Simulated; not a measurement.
A run: ZrSi2 with a change (Zr → Mo); PBEsol/PAW, spin-orbit coupling left out.

Input:

Input:
```yaml
crystal:
  lattice:
    - [1.9765926969, -6.3282563501, 0]
    - [1.9765926969, 6.3282563501, 0]
    - [0, 0, 3.2633739779]
  atoms:
    - { symbol: Si, position: [0.9287503181, 0.0712496819, 0.75] }
    - { symbol: Si, position: [0.0712496819, 0.9287503181, 0.25] }
    - { symbol: Si, position: [0.238778319, 0.761221681, 0.75] }
    - { symbol: Si, position: [0.761221681, 0.238778319, 0.25] }
    - { symbol: Mo, position: [0.6060198795, 0.3939801205, 0.75] }
    - { symbol: Mo, position: [0.3939801205, 0.6060198795, 0.25] }
basis: { ecutwfc: 420, ecutrho_ratio: 4, xc_grid: 2, fft_grid_basis: typed }
kpoints: { mp_grid: { grid: [12, 12, 14] } }
hamiltonian:
  xc: pbesol
  dispersion: none
  pseudopotentials: { kind: paw }
scf: { occupations: { method: fermi_dirac, width: 0.05 }, convergence: { dr2_threshold: 0.0000000006 } }
output: { forces: true, stress: true }
checkpoint: { write: state.ck, write_every: 1000 }
```

Output (explanatory and most iteration lines left out):

```
Pseudopotential: Si, paw, valence charge 4
Pseudopotential: Mo, paw, valence charge 14
Crystal: 6 atoms, lattice volume = 81.639 Å³
Basis set: ecut = 420 eV, 1625 PW (Γ), exchange–correlation on 90×90×48 points (8 copies of the dense FFT grid, shifted against one another)
Bands: 28, of which v1, the nominal top of the filled ones, is band 22 counted from 1 (21 counted from 0)
Symmetry: 8 space group operations
Space group: Cmcm (ITA 63), of the structure as read, at distance tolerance 4.3e-5 Å
k-points: 344 of 2016
Functional: x = pbesol(κ = 0.804, μ = 0.12345679012345678), c = pbesol(β = 0.046)
SCF iter   1: F=—  HF=-12282.317455 eV  |F-HF|=—  |Δ(HF+E_count)|=         —  Δρ=5.93e-3  dr2=3.06e-2  ethr=1.77e-3  ⟨swp⟩=6.6  Hψ=45283  notcnv=0  defer=4
SCF iter   2: F=—  HF=-12282.314311 eV  |F-HF|=—  |Δ(HF+E_count)|=   3.14e-3  Δρ=3.24e-3  dr2=1.12e-2  ethr=6.96e-5  ⟨swp⟩=1.1  Hψ=12446  notcnv=0  defer=17
SCF 1 converged in 7 iterations: F = -12282.312476 eV  dr2 = 3.31e-10
SCF converged after 7 iterations
Free energy (F): -12282.312476 eV
Internal energy: -12282.288593 eV  (E = F + TS)
E sigma→0 (E₀):  -12282.300535 eV
Entropy (-TS):   -0.023883 eV (-3.980 meV/atom)
Fermi energy:    15.813200 eV
--- Forces (eV/Å), atoms counted from 1 ---
  atom   1  Si     0.00000000     0.00003510     0.00000000
  atom   2  Si     0.00000000    -0.00003510     0.00000000
  atom   3  Si     0.00000000     0.00001986     0.00000000
  atom   4  Si     0.00000000    -0.00001986     0.00000000
  atom   5  Mo     0.00000000     0.00001580     0.00000000
  atom   6  Mo     0.00000000    -0.00001580     0.00000000
--- Stress (GPa, compression-positive) ---
        0.000259       0.000000       0.000000
        0.000000      -0.001219       0.000000
        0.000000       0.000000       0.000080
  P = ⅓ Tr σ = -0.0003 GPa (-0.003 kbar)
```

No phonon test of stability was made. All final runs are without spin polarisation. The cell was made from ZrSi2 by this change: Zr → Mo; the result is a hypothetical phase, not in the database extracts checked. MoSi2 changed shape or symmetry markedly on relaxing and may have left the parent's structure type.
